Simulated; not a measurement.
# By hand: formation energy of BaSr3Ti4O12 (P4mm) from the elements

This concerns the formation energy of BaSr3Ti4O12 (P4mm) from the elements. Reaction: Ba (bcc) + 4 Ti (hcp) + 3 Sr (fcc) + 6 O2 (gas) → BaSr3Ti4O12 (P4mm). A negative value means that the right-hand side lies lower. The value is per atom of the solid.

BaSr3Ti4O12 (P4mm), 20 atoms in the cell; this is a structure built by hand that this text hasn't matched to a measured one; spin state with PBE: run without spin. Conventional cell: a = b = 3.942 Å, c = 16.153 Å, α = β = γ = 90.00°.

Method: PAW, neutral cells at 0 K with nuclei at rest, on structures from PBE. The program runs with its default PAW set. Other levels take these structures. The lattices are those relaxed with PBE, so at other levels the solids can be strained. Larger cells are relaxed from a start prepared with the learned potential CHGNet, on a coarser mesh till forces fall under 0.03 eV/Å, which some starts already meet. A dispersion term (D3(BJ), or D4 for r2SCAN) was computed beside these levels and is taken off wherever the name lacks it. The runs are scalar-relativistic, without spin-orbit coupling.

Total energies of the cells in eV, at zero smearing width. They compare only within one column; the weights balance every element.

```csv
cell,atoms,weight,r2SCAN
BaSr3Ti4O12 (P4mm),20,+1,-33507.87876
Ba (bcc),1,−1,-5964.45722
Ti (hcp),2,−2,-5008.73695
Sr (fcc),1,−3,-3555.11296
O2 (gas),2,−6,-1131.96020
```

r2SCAN: (-33507.87876) − (-5964.45722) − 2 × (-5008.73695) − 3 × (-3555.11296) − 6 × (-1131.96020) = -68.848 eV; dividing by 20 atoms gives -3.44 eV/atom.

What follows from the r2SCAN value: A formula unit of BaSr3Ti4O12 has 20 atoms, so it forms with -3.4424 × 20 = -68.848 eV, or -6642.8 kJ/mol at 96.485 kJ/mol per eV.
